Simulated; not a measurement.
Checking a run of the unnamed code on La3S4 (I-43d, 14 atoms in the cell). The aim is a self-consistent single point with DFT, PBEsol, plane waves, default PAW files made with PBE.

Cell that was meant: a = 7.5977 Å, b = 7.5977 Å, c = 7.5977 Å, α = 109.47°, β = 109.47°, γ = 109.47°.

Part of the input:

Unnamed-code input:
```yaml
    - { symbol: S, position: [0.650000, 0.650000, 0.650000] }
    - { symbol: S, position: [0.000000, 0.350000, 0.500000] }
    - { symbol: S, position: [0.500000, 0.000000, 0.850000] }
basis:
  ecutwfc: 30
kpoints:
  mp_grid:
    grid: [6, 6, 6]
```

Log, with long lists cut:

```
   [... lines left out ...]
PAW frozen core: S, regenerated for the run's functional, and the local potential with it
Initial density: superposition of atomic densities (neutral atoms: chi_scale 0, normalization atom), corrected by the library's trained network
Initial wavefunctions: pseudopotential atomic-orbital guess
Eigensolver: davidson
Functional: x = pbesol(κ = 0.804, μ = 0.12345679012345678), c = pbesol(β = 0.046)
SCF iter   1: F=—  HF=-43512.911825 eV  |F-HF|=—  |Δ(HF+E_count)|=         —  Δρ=2.51e-1  dr2=3.09e2  ethr=1.77e-3  ⟨swp⟩=1.0  Hψ=2009  notcnv=0
all-band conjugate gradients solve this SCF's bands
preconditioner: auto → LDOS
SCF iter   2: F=—  HF=-43329.377943 eV  |F-HF|=—  |Δ(HF+E_count)|=    1.84e2  Δρ=1.67e-2  dr2=1.68e0  ethr=1.77e-3  ⟨swp⟩=4.1  Hψ=2728  notcnv=0  defer=3
   [... lines left out ...]
SCF iter   6: F=—  HF=-43328.322919 eV  |F-HF|=—  |Δ(HF+E_count)|=   1.06e-4  Δρ=2.83e-5  dr2=3.32e-6  ethr=2.23e-7  ⟨swp⟩=2.1  Hψ=1634  notcnv=0
SCF iter   7: F=—  HF=-43328.322915 eV  |F-HF|=—  |Δ(HF+E_count)|=   3.90e-6  Δρ=5.64e-6  dr2=1.23e-7  ethr=8.77e-11  ⟨swp⟩=8.4  Hψ=4269  notcnv=0
SCF iter   8: F=-43328.322915 eV  HF=-43328.322915 eV  |F-HF|=8.29e-10  |Δ(HF+E_count)|=   2.10e-8  Δρ=7.08e-7  dr2=2.54e-9  ethr=8.77e-11  ⟨swp⟩=3.0  Hψ=2488  notcnv=0
SCF 1 converged in 8 iterations: F = -43328.322915 eV  dr2 = 2.54e-9
Free energy (F): -43328.322915 eV
Internal energy: -43328.105843 eV  (E = F + TS)
E sigma→0 (E₀):  -43328.214379 eV
Entropy (-TS):   -0.217072 eV (-15.505 meV/atom)
Fermi energy:    15.672669 eV
--- Forces (eV/Å), atoms counted from 1 ---
  atom   1  La     0.00000000     0.00000000     0.00000000
  atom   2  La     0.00000000     0.00000000    -0.00000000
  atom   3  La     0.00000000     0.00000000     0.00000000
  atom   4  La    -0.00000000     0.00000000    -0.00000000
  atom   5  La     0.00000000     0.00000000    -0.00000000
  atom   6  La    -0.00000000     0.00000000     0.00000000
  atom   7  S      1.58921010     1.58921010     1.58921010
   [... lines left out ...]
--- Stress (GPa, compression-positive) ---
     -404.414569      -0.000000      -0.000000
        0.000000    -404.414569      -0.000000
       -0.000000       0.000000    -404.414569
  P = ⅓ Tr σ = -404.4146 GPa (-4044.146 kbar)
  The stress holds no Pulay correction (an occupied level lies too near the plane-wave cutoff): it is that at fixed plane waves, as pw.x and ABINIT print it
```

Problem. Can these results be used? Check the input.

Solution. The run is not sound. The fault is this: a cutoff meant in Ry typed as a bare number, read as eV. A bare number is read in the key's own unit, and eV, Ry (13.6 eV) and Ha (27.2 eV) lie far apart, so the setting ends up far from the one that was meant. To fix it, convert the value to the unit that the key expects. The run converged in 8 iterations without an error; against the sound input the free energy rises by 53.6 eV/atom, the pressure goes from -4.05 to -404.4 GPa and the largest force goes from 0.003 to 2.753 eV/Å.

An input that runs soundly differs in these lines (not the only fix; some lines may just follow from the change or write a value another way):
```diff
-basis:
-  ecutwfc: 30
```

With that input, the run converged in 7 iterations: free energy E − TS (on the zero of these files) -44078.1114 eV; Fermi level (on the code's own zero) 11.37 eV; pressure -4.05 GPa; largest force (vector length) 0.003 eV/Å (DFT, PBEsol, plane waves, default PAW files made with PBE).

On the sound input: the starting cell comes from a database of published, mostly measured structures (it also holds non-ambient and calculated ones), without a prior relaxation at this level. Its lattice was rescaled by a random factor within 2.5 % of one. With a pressure of about -4 GPa the cell is away from its equilibrium volume at this level. The unnamed code's pressure includes its estimate of the finite-basis (Pulay) stress.
